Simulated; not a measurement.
ZnS in the zinc blende type, held in plane at the (110) lattices named and relaxed along the normal. Left out are strains over 5 % and unequal in-plane strains.

Levels used, each named beside its values: PBE (plane waves to 420 eV, PAW); r2SCAN (plane waves to 500 eV, PAW); PBE with spin-orbit coupling (plane waves to 420 eV, PAW); HSE06 (plane waves to 420 eV, PAW); HSE06 with spin-orbit coupling (plane waves to 420 eV, PAW). Geometries and values that name no level are of the first. Values not marked SOC have no spin–orbit coupling; PBE gaps are too small against experiment. HSE06 ran on meshes of its own (6×4×5, 5×4×5, 5×3×4, 4×3×5); its edges and gaps are taken over the mesh and over extra points off it, mostly where PBE has its edges.

| in-plane lattice of | in-plane strain (%) | strain along the normal (%) |
|---|---|---|
| BeSe | -4.880 | 4.01 |
| Si -3 % | -2.500 | 1.96 |
| Si -2 % | -1.490 | 1.16 |
| Si -1 % | -0.4900 | 0.37 |
| Si | 0.5200 | -0.33 |
| GaP | 1.160 | -0.75 |
| AlP | 1.190 | -0.79 |
| Si +1 % | 1.520 | -0.97 |
| Si +2 % | 2.530 | -1.58 |
| Si +3 % | 3.530 | -2.14 |
| BeTe | 4.050 | withheld |
| MgS | 4.680 | -2.74 |

Q: Fit y = a + b x to the rows shown by least squares, with x the second column and y the third, and predict the withheld row.

A: The fit gives a = 0.206 and b = -0.705, with a root-mean-square miss of 0.191 on the rows shown. At x = 4.050 it predicts -2.65; the run gives -2.43, a miss of -0.22.
